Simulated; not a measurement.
**Response to strain in NaF**

The reference is NaF in the rock salt structure (space group Fm-3m, No. 225; a = 4.702 Å). Axes: x, y, z lie along the cube axes.

Strains are applied to the cell and any free atomic positions relax; under stress the whole cell relaxes.

Method: PBE, spin-orbit coupling left out.

Candidates:
(a) uniaxial strain ε_zz = +2.15 %
(b) isotropic strain −4.87 %
(c) uniaxial stress, 5 GPa compression along z

Base values:

The band gap comes out as 6.09 eV.

Question: Order them by band gap, highest first.

Answer: (b) isotropic strain −4.87 % (6.93 eV), (c) uniaxial stress, 5 GPa compression along z (6.22 eV), (a) uniaxial strain ε_zz = +2.15 % (5.98 eV)

Stability under load was not tested beyond the relaxation.
